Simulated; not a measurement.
**Several settings converged on the (110) slab of ReTc (cut from a parent of space group no. 187; 12 atoms in the cell)**

```yaml
crystal:
  lattice:
    - [4.42695, 0.00000, 0.00000]
    - [0.00000, 4.74764, 0.00000]
    - [0.00000, 0.00000, 20.85258]
  atoms:
    - { symbol: Tc, position: [0.00000, 0.66667, 0.33569] }
    - { symbol: Re, position: [0.50000, 0.00000, 0.33569] }
    - { symbol: Tc, position: [0.00000, 0.16667, 0.40141] }
    - { symbol: Re, position: [0.50000, 0.50000, 0.40141] }
    - { symbol: Tc, position: [0.00000, 0.66667, 0.46714] }
    - { symbol: Re, position: [0.50000, 0.00000, 0.46714] }
    - { symbol: Tc, position: [0.00000, 0.16667, 0.53286] }
    - { symbol: Re, position: [0.50000, 0.50000, 0.53286] }
    - { symbol: Tc, position: [0.00000, 0.66667, 0.59859] }
    - { symbol: Re, position: [0.50000, 0.00000, 0.59859] }
    - { symbol: Tc, position: [0.00000, 0.16667, 0.66431] }
    - { symbol: Re, position: [0.50000, 0.50000, 0.66431] }
```

Base method: PBEsol, default PAW files made with PBE (plane waves).

Base settings: basis.ecutwfc = 36.7 Ry; kpoints.mp_grid.grid = 4 3 1; hamiltonian.xc = pbesol; hamiltonian.pseudopotentials = {kind: paw} (the program's default PAW files); scf.occupations.method = fermi_dirac; scf.occupations.width = 0.0073 Ry.

The count of work is k-points × plane waves × bands × iterations; it is no time. Core times come from one kind of shared machine, to one figure; runs under 30 s give none.

**The vacuum**

The mesh stays at the base's, so the ladder's end is converged at best in this setting alone.

Only quantities that move along the ladder and can be compared are tabulated.

| vacuum between outermost atoms (Å) | free energy less the last step's (meV/atom) | largest difference of a force vector from the last step's (eV/Å) | count of work / last | core time / last (rough) |
|---|---|---|---|---|
| 3.0 | -209.32 | 2.127 | 0.24 | – |
| 4.0 | -54.61 | 0.902 | 0.27 | – |
| 5.0 | -5.61 | 0.232 | 0.32 | – |
| 6.0 | 1.53 | 0.024 | 0.35 | – |
| 7.0 | 0.98 | 0.010 | 0.38 | 0.3 |
| 8.0 | 0.39 | 0.004 | 0.40 | 0.3 |
| 10.0 | 0.04 | 0.001 | 0.46 | 0.4 |
| 14.0 | 0.00 | 0.000 | 0.56 | 0.5 |
| 20.0 | -0.01 | 0.000 | 0.73 | 0.8 |
| 30.0 | 0.00 | 0.000 | 1.0 | 1 |

Smallest vacuum between outermost atoms (Å) that holds the forces within 0.005 eV/Å of the last step, with all finer ones: 8.0, at 0.40 of the last step's count of work and about 0.3 of the last step's time; the step before is off by 0.010 eV/Å.

Smallest vacuum between outermost atoms (Å) that holds the free energy within 0.5 meV/atom of the last step, with all finer ones: 8.0, at 0.40 of the last step's count of work and about 0.3 of the last step's time; the step before is off by 0.98 meV/atom.

**The k-point mesh**

Only quantities that move along the ladder and can be compared are tabulated.

| kpoints.mp_grid.grid | free energy less the last step's (meV/atom) | largest difference of a force vector from the last step's (eV/Å) | count of work / last | core time / last (rough) |
|---|---|---|---|---|
| 2 2 1 | 25.96 | 0.392 | 0.056 | – |
| 3 3 1 | -14.27 | 0.146 | 0.056 | 0.05 |
| 4 3 1 | 8.73 | 0.124 | 0.083 | 0.07 |
| 4 4 1 | -1.74 | 0.072 | 0.12 | 0.1 |
| 6 5 1 | -2.02 | 0.031 | 0.17 | 0.2 |
| 8 7 1 | -0.46 | 0.011 | 0.28 | 0.3 |
| 10 10 1 | -0.14 | 0.006 | 0.50 | 0.5 |
| 12 11 1 | -0.07 | 0.005 | 0.58 | 0.6 |
| 16 15 1 | 0.00 | 0.000 | 1.0 | 1 |

Coarsest kpoints.mp_grid.grid that holds the free energy within 1 meV/atom of the last step, with all finer ones: 8 7 1, at 0.28 of the last step's count of work and about 0.3 of the last step's time; the step before is off by 2.0 meV/atom.

**The plane-wave cutoff**

The mesh stays at the base's, so the ladder's end is converged at best in this setting alone.

Only quantities that move along the ladder and can be compared are tabulated.

| basis.ecutwfc | free energy less the last step's (meV/atom) | largest difference of a force vector from the last step's (eV/Å) | count of work / last | core time / last (rough) |
|---|---|---|---|---|
| 18.4 Ry | 3494.46 | 0.683 | 0.11 | – |
| 22 Ry | 816.10 | 0.498 | 0.16 | – |
| 25.7 Ry | 162.87 | 0.017 | 0.21 | 0.2 |
| 31.2 Ry | 8.82 | 0.001 | 0.27 | 0.3 |
| 36.7 Ry | 1.03 | 0.000 | 0.35 | 0.4 |
| 44.1 Ry | 0.71 | 0.000 | 0.46 | 0.5 |
| 55.1 Ry | 0.40 | 0.000 | 0.65 | 0.6 |
| 73.5 Ry | 0.00 | 0.000 | 1.0 | 1 |

Coarsest basis.ecutwfc that holds the forces within 0.01 eV/Å of the last step, with all finer ones: 31.2 Ry, at 0.27 of the last step's count of work and about 0.3 of the last step's time; the step before is off by 0.017 eV/Å.

Coarsest basis.ecutwfc that holds the free energy within 5 meV/atom of the last step, with all finer ones: 36.7 Ry, at 0.35 of the last step's count of work and about 0.4 of the last step's time; the step before is off by 8.8 meV/atom.

On the base run: the starting cell comes from a database of computed structures (which also holds hypothetical and non-ambient phases and stackings), without a prior relaxation at this level. The slab is cut from that crystal, and its faces are unrelaxed. Its lattice was rescaled by up to half a per cent. Spin polarisation is off. In the base run, forces exceed 1 eV/Å. The cutoff lies below the one recommended for these files. Without a gap this mesh is coarse (it stands for a supercell whose shortest in-plane vector is 14 Å).

Left out of this page: 1 run of the series outside the window shown, repeating another row's setting, or not comparable.

Keys are those of the program.
